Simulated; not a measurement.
System: cubic perovskite TlCdF₃. Method: PBEsol (PAW).

Run with plane-wave cutoff 520 eV, 8×8×8 k mesh, Fermi–Dirac smearing 0.01 eV, scalar-relativistic PAW data made under PBE.

Equation-of-state points:

```
V (Å³/atom)  E − E_lowest (meV/atom)  P (GPa)
-----------  -----------------------  -------
16.001                         14.49     4.84
16.341                          6.17     3.03
16.682                          1.48     1.42
17.022                          0.00     0.00
17.363                          1.37    -1.26
17.703                          5.27    -2.38
18.044                         11.40    -3.37
```

### Question
Estimate the bulk modulus from the pressures at 16.682 and 17.363 Å³/atom, and compare it with a fit to all energies.

### Answer
B = −V dP/dV. Between V = 16.682 and 17.363 Å³/atom, dP/dV = (-1.26 − (1.42))/(17.363 − 16.682) = -3.94 GPa per Å³/atom; at the midpoint 17.023 Å³/atom this gives B ≈ 67.0 GPa. The third-order Birch–Murnaghan fit gives V0 = 17.022 Å³/atom, B0 = 67.0 GPa, B′ = 5.0, which lies within 1 % of that estimate.

Spin–orbit coupling is not included; it can shift volumes and moduli of such heavy elements.

The computed numbers hold no vibrational or temperature effects.
